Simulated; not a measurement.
Consider ZrO2 (space group P4_2/nmc, No. 137; a = 3.584 Å, c = 5.177 Å).

The change: a hydrostatic pressure of 4.5 GPa.

Levels (PAW): PBEsol (420 eV, spin-orbit coupling left out); r2SCAN (500 eV, without spin-orbit coupling); HSE06 (420 eV, without spin-orbit coupling).

One geometry, relaxed with PBEsol, under each level:

```json
[
 {"level": "PBEsol", "band gap": "4.00 eV", "lowest conduction level above the VBM at special points": "Γ 4.00 eV; X 4.45 eV; R 4.59 eV; Z 4.61 eV", "pressure": "4.49 GPa"},
 {"level": "r2SCAN", "band gap": "4.62 eV", "lowest conduction level above the VBM at special points": "Γ 4.62 eV; X 5.02 eV; R 5.17 eV; Z 5.22 eV", "pressure": "8.47 GPa"},
 {"level": "HSE06", "band gap": "5.72 eV", "lowest conduction level above the VBM at special points": "Γ 5.72 eV; X 6.16 eV; R 6.33 eV", "pressure": "–"}
]
```

Single points use the geometry relaxed with PBEsol. Their cutoffs differ, which shifts pressures a little. HSE06 gaps are upper bounds (no full band path). Load acts through the strain it causes; cell and atoms are relaxed under it. No phonon test of stability was made. This is not the structure that ZrO2 has at room temperature and ambient pressure.
